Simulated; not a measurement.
Take AgCl in the rock salt structure (space group Fm-3m, No. 225; a = 5.6115 Å) as the base. Axes: x, y, z lie along the cube axes.

All numbers come from PBE (PAW; 420 eV plane waves; without spin-orbit coupling).

Base values:

The valley order is Γ 0.92 eV.

Modification: compressive biaxial strain of 2.00 % in the plane normal to [001], as in epitaxy on a mismatched substrate; the out-of-plane cell vector and the atoms relax.

**Question.** What happens to the out-of-plane strain?

**Answer.** The out-of-plane strain amounts to +3.08 %.

**Question.** Estimate the effect on the energy relative to the base.

**Answer.** The energy rises by 2.5 meV/atom.

**Question.** How does this affect the valley order?

**Answer.** The valley order (the lowest conduction-band minima on the path, energy above the VBM, named in the base's zone) becomes Γ 0.78 eV; X along [100] 2.26 eV (base: Γ 0.92 eV).

The levels and masses belong to the bands next to the band gap. No phonon test of stability was made.
